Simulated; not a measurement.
Worked example: relaxation of the atoms of Ag2O (cuprite structure, Pn-3m, lowered to R3m by displacing one atom; 6 atoms in the cell).

Level of theory: PBEsol, default PAW files made with PBE (plane waves).

The change in words: one atom moved by 0.15 angstrom; relax: default → atoms; relax.f_tol: default → 0.01 eV/Å. Reference geometry:
```yaml
crystal:
  lattice:
    - [4.75365, 0.00000, 0.00000]
    - [0.00000, 4.75365, 0.00000]
    - [0.00000, 0.00000, 4.75365]
  atoms:
    - { symbol: Ag, position: [0.75000, 0.25000, 0.75000] }
    - { symbol: Ag, position: [0.25000, 0.75000, 0.75000] }
    - { symbol: Ag, position: [0.75000, 0.75000, 0.25000] }
    - { symbol: Ag, position: [0.25000, 0.25000, 0.25000] }
    - { symbol: O, position: [0.00000, 0.00000, 0.00000] }
    - { symbol: O, position: [0.50000, 0.50000, 0.50000] }
```

Reference input (self-consistent single point, DFT, PBEsol, plane waves, default PAW files made with PBE): basis.ecutwfc = 420 eV; kpoints.mp_grid.grid = 5 5 5; hamiltonian.xc = pbesol; hamiltonian.pseudopotentials = {kind: paw} (the program's default PAW files); scf.occupations.method = fermi_dirac; scf.occupations.width = 0.05 eV. This run's input differs from it in these lines:

```diff
@@ -9,3 +9,3 @@
     - { symbol: Ag, position: [0.750000, 0.750000, 0.250000] }
-    - { symbol: Ag, position: [0.250000, 0.250000, 0.250000] }
+    - { symbol: Ag, position: [0.268218, 0.268218, 0.268218] }
     - { symbol: O, position: [0.000000, 0.000000, 0.000000] }
@@ -21,2 +21,4 @@
   occupations: { method: fermi_dirac, width: 0.05 }
+relax:
+  f_tol: 0.01
 output:
```

Output, abridged:

```
   [... SCF lines of the steps left out ...]
relax step   1: F+E_penalty+E_count = -31205.54727563 eV  Δ(F+E_penalty+E_count) = +0.000e0 eV  max|allowed force component| = 1.913e0 eV/Å  Δτ_max = 0.0000 Å  (7 SCF iters, dr2 threshold 2.50e-6 eV, accepted)
relax step   2: F+E_penalty+E_count = -31205.75073406 eV  Δ(F+E_penalty+E_count) = -2.035e-1 eV  max|allowed force component| = 6.841e-1 eV/Å  Δτ_max = 0.0818 Å  (6 SCF iters, dr2 threshold 1.00e-4 eV, accepted)
relax step   3: F+E_penalty+E_count = -31205.78566704 eV  Δ(F+E_penalty+E_count) = -3.493e-2 eV  max|allowed force component| = 2.388e-3 eV/Å  Δτ_max = 0.0435 Å  (5 SCF iters, dr2 threshold 2.92e-5 eV, accepted)
relax step   4: F+E_penalty+E_count = -31205.78566829 eV  Δ(F+E_penalty+E_count) = -1.251e-6 eV  max|allowed force component| = 2.913e-3 eV/Å  Δτ_max = 0.0000 Å  (5 SCF iters, accepted)
the relaxation is at rest under the 6 symmetry operations that the run kept from its start: a minimum is not shown …
Stability not checked: this state was not tested for a lower state beside it, because too few of the mixer's solves of this state at the end of the SCF gave a …
Free energy (F): -31205.785668 eV
Internal energy: -31205.782934 eV  (E = F + TS)
E sigma→0 (E₀):  -31205.784301 eV
Entropy (-TS):   -0.002734 eV (-0.456 meV/atom)
Fermi energy:    10.456210 eV
--- Forces (eV/Å), atoms counted from 1 ---
  atom   1  Ag    -0.00014850    -0.00095837    -0.00014850
   [... lines left out ...]
    - { symbol: Ag, position: [0.7530512053276637, 0.7530512053276637, 0.2531045569740139] }
    - { symbol: Ag, position: [0.25300785224661704, 0.25300785224661704, 0.25300785224661704] }
    - { symbol: O, position: [0.0030412930171428835, 0.003041293017142883, 0.0030412930171428835] }
    - { symbol: O, position: [0.5029618871068987, 0.5029618871068987, 0.5029618871068987] }
```

The run converged. 

Summary of the result:
```
Quantity                                                 Result
-----------------------------------------------  --------------
Free energy E − TS (on the zero of these files)  -31205.7857 eV
Fermi level (on the code's own zero)                   10.46 eV
Pressure                                              -2.40 GPa
Largest force (vector length)                        0.005 eV/Å
Relaxation steps                                              4
```

The starting cell has typed, rounded lattice constants, without a prior relaxation at this level. Its lattice was rescaled by up to half a per cent. For this run, on top of that: one atom moved by 0.15 angstrom. The relaxation keeps the symmetry of its start, so its end need not be a minimum. The program's pressure includes its estimate of the finite-basis (Pulay) stress. The run gives no clean gap (levels at the Fermi energy touch, overlap or are partly filled at this smearing), which alone does not show that the compound is a metal.

Cost on one core of a shared machine: roughly 40 s.

Keys are those of the program.
